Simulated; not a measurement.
# ZrO2 (Pbca, No. 61, 24 atoms in the cell; start mp-1190186; a measured phase of this formula has another space group): smallest direct gap on the k points sampled by level of theory

No measured value is used here.

| level (code) | value (eV) | cell (Å³/atom) |
|---|---|---|
| LDA | 3.89 | 10.89 |
| PBEsol+SOC | ___ | 11.14 |
| r²SCAN+SOC | 4.46 | 11.14 |
| r²SCAN+rVV10 | 4.43 | 11.22 |
| HSE06 | 5.56 | 11.14 |

Q: Fill in the missing entries.

A: 
- PBEsol+SOC, value (eV): 3.87

At these levels the smallest gap is indirect and lower: LDA 3.76, PBEsol+SOC 3.74, r²SCAN+SOC 4.32, r²SCAN+rVV10 4.29, HSE06 5.43 eV. Computed values are for a static lattice. Spin–orbit coupling is included only where a level's name says +SOC; with heavier elements it mostly lowers gaps and can invert bands.  Values are at the PBEsol cell; LDA at the level's own relaxed cell; r²SCAN+rVV10 at the level's own equilibrium cell. Cutoffs and k meshes differ between the levels. The program's density-functional and Hartree–Fock values are scalar-relativistic unless marked +SOC, with PAW data made under PBE.

A start named mp-… is a Materials Project structure, which need not be a measured phase.
